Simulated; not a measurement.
Start of a relaxation of (SrO)12/(BaO)2 rock salt (110) superlattice on SrO:

```yaml
crystal:
  lattice:
    - [3.67359, 0.00000, 0.00000]
    - [0.00000, 5.19525, 0.00000]
    - [0.00000, 0.00000, 26.20757]
  atoms:
    - { symbol: Sr, position: [0.00000, 0.00000, 0.00000] }
    - { symbol: O, position: [0.00000, 0.50000, 0.00000] }
    - { symbol: Sr, position: [0.50000, 0.50000, 0.07009] }
    - { symbol: O, position: [0.50000, 0.00000, 0.07009] }
    - { symbol: Sr, position: [0.00000, 0.00000, 0.14017] }
    - { symbol: O, position: [0.00000, 0.50000, 0.14017] }
    - { symbol: Sr, position: [0.50000, 0.50000, 0.21026] }
    - { symbol: O, position: [0.50000, 0.00000, 0.21026] }
    - { symbol: Sr, position: [0.00000, 0.00000, 0.28035] }
    - { symbol: O, position: [0.00000, 0.50000, 0.28035] }
    - { symbol: Sr, position: [0.50000, 0.50000, 0.35043] }
    - { symbol: O, position: [0.50000, 0.00000, 0.35043] }
    - { symbol: Sr, position: [0.00000, 0.00000, 0.42052] }
    - { symbol: O, position: [0.00000, 0.50000, 0.42052] }
    - { symbol: Sr, position: [0.50000, 0.50000, 0.49061] }
    - { symbol: O, position: [0.50000, 0.00000, 0.49061] }
    - { symbol: Sr, position: [0.00000, 0.00000, 0.56069] }
    - { symbol: O, position: [0.00000, 0.50000, 0.56069] }
    - { symbol: Sr, position: [0.50000, 0.50000, 0.63078] }
    - { symbol: O, position: [0.50000, 0.00000, 0.63078] }
    - { symbol: Sr, position: [0.00000, 0.00000, 0.70087] }
    - { symbol: O, position: [0.00000, 0.50000, 0.70087] }
    - { symbol: Sr, position: [0.50000, 0.50000, 0.77095] }
    - { symbol: O, position: [0.50000, 0.00000, 0.77095] }
    - { symbol: Ba, position: [0.00000, 0.00000, 0.84574] }
    - { symbol: O, position: [0.00000, 0.50000, 0.84574] }
    - { symbol: Ba, position: [0.50000, 0.50000, 0.92522] }
    - { symbol: O, position: [0.50000, 0.00000, 0.92522] }
```

All values below come from PBE (plane waves to 420 eV, PAW). No spin–orbit coupling. Its k-point mesh 7×5×1, Fermi–Dirac width 0.01 eV.

Held fixed: cell quantities a, b, angles; free forces relaxed under 0.02 eV/Å.

Q: What does it relax into, and how much energy is released?

A: The energy falls by 0.081 eV, and the end has space group Pmmn, which the start had and the run cannot lower.

```yaml
crystal:
  lattice:
    - [3.67359, 0.00000, 0.00000]
    - [0.00000, 5.19525, 0.00000]
    - [0.00000, 0.00000, 26.22570]
  atoms:
    - { symbol: Sr, position: [0.00000, 0.00000, 0.00028] }
    - { symbol: O, position: [0.00000, 0.50000, 0.00080] }
    - { symbol: Sr, position: [0.50000, 0.50000, 0.07031] }
    - { symbol: O, position: [0.50000, 0.00000, 0.07019] }
    - { symbol: Sr, position: [0.00000, 0.00000, 0.14036] }
    - { symbol: O, position: [0.00000, 0.50000, 0.14045] }
    - { symbol: Sr, position: [0.50000, 0.50000, 0.21040] }
    - { symbol: O, position: [0.50000, 0.00000, 0.21034] }
    - { symbol: Sr, position: [0.00000, 0.00000, 0.28043] }
    - { symbol: O, position: [0.00000, 0.50000, 0.28046] }
    - { symbol: Sr, position: [0.50000, 0.50000, 0.35046] }
    - { symbol: O, position: [0.50000, 0.00000, 0.35044] }
    - { symbol: Sr, position: [0.00000, 0.00000, 0.42049] }
    - { symbol: O, position: [0.00000, 0.50000, 0.42052] }
    - { symbol: Sr, position: [0.50000, 0.50000, 0.49053] }
    - { symbol: O, position: [0.50000, 0.00000, 0.49049] }
    - { symbol: Sr, position: [0.00000, 0.00000, 0.56055] }
    - { symbol: O, position: [0.00000, 0.50000, 0.56061] }
    - { symbol: Sr, position: [0.50000, 0.50000, 0.63059] }
    - { symbol: O, position: [0.50000, 0.00000, 0.63050] }
    - { symbol: Sr, position: [0.00000, 0.00000, 0.70064] }
    - { symbol: O, position: [0.00000, 0.50000, 0.70077] }
    - { symbol: Sr, position: [0.50000, 0.50000, 0.77067] }
    - { symbol: O, position: [0.50000, 0.00000, 0.77015] }
    - { symbol: Ba, position: [0.00000, 0.00000, 0.84607] }
    - { symbol: O, position: [0.00000, 0.50000, 0.84068] }
    - { symbol: Ba, position: [0.50000, 0.50000, 0.92488] }
    - { symbol: O, position: [0.50000, 0.00000, 0.93028] }
```
